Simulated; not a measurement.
B2 RuSi (0 0 1) on silicon (0 0 1) (film strained to the substrate, started from cuts of the bulks and a machine-learned relaxation; slabs Si60 and Si36Ru27, which can lie off the formulas)

A periodic stack without vacuum, B2 RuSi (0 0 1) on silicon (0 0 1) (film strained to the substrate, started from cuts of the bulks and a machine-learned relaxation; slabs Si60 and Si36Ru27, which can lie off the formulas): substrate slab Si60, film Si36Ru27, surface cells [[-3, -1], [-1, -2]] and [[0, 3], [-3, 0]], film strained by -1.8 and -1.8 %, outermost planes Si/Si and Si/Si as cut, which need not be the usual terminations and can put a slab off its formula.

The start was prepared with a machine-learned potential, and the result is one local minimum, with the in-plane cell held and forces under 0.04 eV/Å; the film can end far from its bulk form.

The numbers are results of PBE (plane waves to 420 eV, PAW), not measurements. No spin–orbit coupling; the runs are not spin-polarised; PBE gaps are too small against experiment. Its k-point mesh 3×3×1, Fermi–Dirac width 0.05 eV.

| Property | Value |
|---|---|
| interface area | 74.8 Å² |
| period | 28.06 Å |
| heights between the nearest atoms of the two slabs at the two interfaces | 1.58 and 1.87 Å |
| Si–Si contacts across the interfaces within 1.22 times the sum of covalent radii | 18, mean 2.46 Å |
| hole barrier (PBE) | 0.22 eV |
| electron barrier (PBE) | 0.39 eV |

```yaml
crystal:
  lattice:
    - [8.64864, 0.00039, 0.05761]
    - [0.00036, 8.64810, -0.11237]
    - [-0.38902, -2.96057, 28.10368]
  atoms:
    - { symbol: Si, position: [0.81541, 0.58893, 0.08476] }
    - { symbol: Si, position: [0.41368, 0.79486, 0.08425] }
    - { symbol: Si, position: [0.60992, 0.20527, 0.08826] }
    - { symbol: Si, position: [0.22060, 0.41980, 0.08806] }
    - { symbol: Si, position: [0.01786, 0.01916, 0.08084] }
    - { symbol: Si, position: [0.57847, 0.60335, 0.04081] }
    - { symbol: Si, position: [0.21946, 0.88665, 0.03352] }
    - { symbol: Si, position: [0.44705, 0.35626, 0.04402] }
    - { symbol: Si, position: [0.02258, 0.47647, 0.03524] }
    - { symbol: Si, position: [0.79619, 0.10377, 0.03334] }
    - { symbol: Si, position: [0.92134, 0.34270, 0.18517] }
    - { symbol: Si, position: [0.51946, 0.54442, 0.18375] }
    - { symbol: Si, position: [0.71919, 0.94073, 0.18055] }
    - { symbol: Si, position: [0.31445, 0.14190, 0.18201] }
    - { symbol: Si, position: [0.10988, 0.75108, 0.18294] }
    - { symbol: Si, position: [0.72086, 0.41886, 0.13715] }
    - { symbol: Si, position: [0.31411, 0.63354, 0.13812] }
    - { symbol: Si, position: [0.51090, 0.01705, 0.13353] }
    - { symbol: Si, position: [0.11555, 0.23053, 0.13363] }
    - { symbol: Si, position: [0.91619, 0.82477, 0.12882] }
    - { symbol: Si, position: [0.81918, 0.68258, 0.28114] }
    - { symbol: Si, position: [0.41899, 0.88357, 0.27943] }
    - { symbol: Si, position: [0.62072, 0.27980, 0.27983] }
    - { symbol: Si, position: [0.22033, 0.48141, 0.27931] }
    - { symbol: Si, position: [0.01783, 0.08075, 0.28175] }
    - { symbol: Si, position: [0.62097, 0.76413, 0.23148] }
    - { symbol: Si, position: [0.21433, 0.96600, 0.23200] }
    - { symbol: Si, position: [0.41888, 0.36011, 0.23092] }
    - { symbol: Si, position: [0.01714, 0.56621, 0.23192] }
    - { symbol: Si, position: [0.81985, 0.15756, 0.23152] }
    - { symbol: Si, position: [0.92294, 0.42093, 0.37797] }
    - { symbol: Si, position: [0.51913, 0.62102, 0.37703] }
    - { symbol: Si, position: [0.72074, 0.01810, 0.37832] }
    - { symbol: Si, position: [0.32132, 0.22119, 0.37721] }
    - { symbol: Si, position: [0.12473, 0.81435, 0.37814] }
    - { symbol: Si, position: [0.72002, 0.49989, 0.32920] }
    - { symbol: Si, position: [0.32097, 0.70009, 0.32762] }
    - { symbol: Si, position: [0.52104, 0.10089, 0.32897] }
    - { symbol: Si, position: [0.11963, 0.30224, 0.32867] }
    - { symbol: Si, position: [0.92135, 0.89858, 0.33057] }
    - { symbol: Si, position: [0.81988, 0.75261, 0.47591] }
    - { symbol: Si, position: [0.42560, 0.95957, 0.47663] }
    - { symbol: Si, position: [0.62188, 0.36306, 0.47148] }
    - { symbol: Si, position: [0.22347, 0.55864, 0.47925] }
    - { symbol: Si, position: [0.02899, 0.14945, 0.47211] }
    - { symbol: Si, position: [0.62063, 0.83641, 0.42708] }
    - { symbol: Si, position: [0.22866, 0.03439, 0.42491] }
    - { symbol: Si, position: [0.41625, 0.44379, 0.42590] }
    - { symbol: Si, position: [0.02391, 0.63692, 0.42855] }
    - { symbol: Si, position: [0.82424, 0.23802, 0.42567] }
    - { symbol: Si, position: [0.89329, 0.41519, 0.56908] }
    - { symbol: Si, position: [0.52735, 0.68491, 0.57776] }
    - { symbol: Si, position: [0.76213, 0.16401, 0.56517] }
    - { symbol: Si, position: [0.33632, 0.28870, 0.57430] }
    - { symbol: Si, position: [0.11406, 0.91628, 0.57506] }
    - { symbol: Si, position: [0.72410, 0.56851, 0.52465] }
    - { symbol: Si, position: [0.32772, 0.78435, 0.52834] }
    - { symbol: Si, position: [0.53085, 0.18702, 0.52153] }
    - { symbol: Si, position: [0.12622, 0.35996, 0.52429] }
    - { symbol: Si, position: [0.92134, 0.97548, 0.52155] }
    - { symbol: Si, position: [0.36118, 0.15792, 0.64510] }
    - { symbol: Si, position: [0.70753, 0.15246, 0.64621] }
    - { symbol: Si, position: [0.04831, 0.13124, 0.64183] }
    - { symbol: Si, position: [0.37112, 0.81567, 0.64631] }
    - { symbol: Si, position: [0.68913, 0.80731, 0.64514] }
    - { symbol: Si, position: [0.03581, 0.81154, 0.64493] }
    - { symbol: Si, position: [0.40508, 0.50541, 0.63395] }
    - { symbol: Si, position: [0.70887, 0.48032, 0.64398] }
    - { symbol: Si, position: [0.02429, 0.46871, 0.64588] }
    - { symbol: Ru, position: [0.19093, 0.32505, 0.69959] }
    - { symbol: Ru, position: [0.52888, 0.33917, 0.69472] }
    - { symbol: Ru, position: [0.86067, 0.33933, 0.70193] }
    - { symbol: Ru, position: [0.20370, 0.99703, 0.70173] }
    - { symbol: Ru, position: [0.53624, 0.00676, 0.69586] }
    - { symbol: Ru, position: [0.87148, 0.00092, 0.69438] }
    - { symbol: Ru, position: [0.20429, 0.65511, 0.68963] }
    - { symbol: Ru, position: [0.53552, 0.67475, 0.70454] }
    - { symbol: Ru, position: [0.86727, 0.67090, 0.69851] }
    - { symbol: Si, position: [0.36971, 0.18955, 0.75068] }
    - { symbol: Si, position: [0.69925, 0.18883, 0.75083] }
    - { symbol: Si, position: [0.03312, 0.18680, 0.75091] }
    - { symbol: Si, position: [0.36955, 0.85384, 0.75186] }
    - { symbol: Si, position: [0.70399, 0.85834, 0.75139] }
    - { symbol: Si, position: [0.03668, 0.85172, 0.75022] }
    - { symbol: Si, position: [0.36371, 0.51633, 0.74909] }
    - { symbol: Si, position: [0.70140, 0.52163, 0.75187] }
    - { symbol: Si, position: [0.03580, 0.52113, 0.75068] }
    - { symbol: Ru, position: [0.20223, 0.37522, 0.80529] }
    - { symbol: Ru, position: [0.53495, 0.37617, 0.80227] }
    - { symbol: Ru, position: [0.86855, 0.37576, 0.80674] }
    - { symbol: Ru, position: [0.20416, 0.04180, 0.80687] }
    - { symbol: Ru, position: [0.53707, 0.04402, 0.80476] }
    - { symbol: Ru, position: [0.87075, 0.04029, 0.80227] }
    - { symbol: Ru, position: [0.20270, 0.70560, 0.80013] }
    - { symbol: Ru, position: [0.53618, 0.71183, 0.80795] }
    - { symbol: Ru, position: [0.86995, 0.70871, 0.80614] }
    - { symbol: Si, position: [0.36928, 0.22770, 0.85812] }
    - { symbol: Si, position: [0.70384, 0.22997, 0.85847] }
    - { symbol: Si, position: [0.03842, 0.23100, 0.85848] }
    - { symbol: Si, position: [0.37288, 0.89968, 0.85841] }
    - { symbol: Si, position: [0.70466, 0.89481, 0.85872] }
    - { symbol: Si, position: [0.03714, 0.89588, 0.85752] }
    - { symbol: Si, position: [0.37157, 0.56142, 0.85720] }
    - { symbol: Si, position: [0.70471, 0.56422, 0.85857] }
    - { symbol: Si, position: [0.03507, 0.55961, 0.85815] }
    - { symbol: Ru, position: [0.20262, 0.41854, 0.91178] }
    - { symbol: Ru, position: [0.53364, 0.41872, 0.90745] }
    - { symbol: Ru, position: [0.86602, 0.41477, 0.91321] }
    - { symbol: Ru, position: [0.20572, 0.08829, 0.91551] }
    - { symbol: Ru, position: [0.54189, 0.08755, 0.91383] }
    - { symbol: Ru, position: [0.87385, 0.08058, 0.90781] }
    - { symbol: Ru, position: [0.20502, 0.74870, 0.90495] }
    - { symbol: Ru, position: [0.53649, 0.75605, 0.91366] }
    - { symbol: Ru, position: [0.87245, 0.74871, 0.91646] }
    - { symbol: Si, position: [0.38215, 0.27747, 0.96328] }
    - { symbol: Si, position: [0.71908, 0.26059, 0.96673] }
    - { symbol: Si, position: [0.03651, 0.27727, 0.96545] }
    - { symbol: Si, position: [0.36697, 0.93500, 0.96435] }
    - { symbol: Si, position: [0.71110, 0.93873, 0.96456] }
    - { symbol: Si, position: [0.05094, 0.92241, 0.96422] }
    - { symbol: Si, position: [0.37252, 0.60746, 0.96642] }
    - { symbol: Si, position: [0.69241, 0.59651, 0.96329] }
    - { symbol: Si, position: [0.05072, 0.60452, 0.96519] }
```
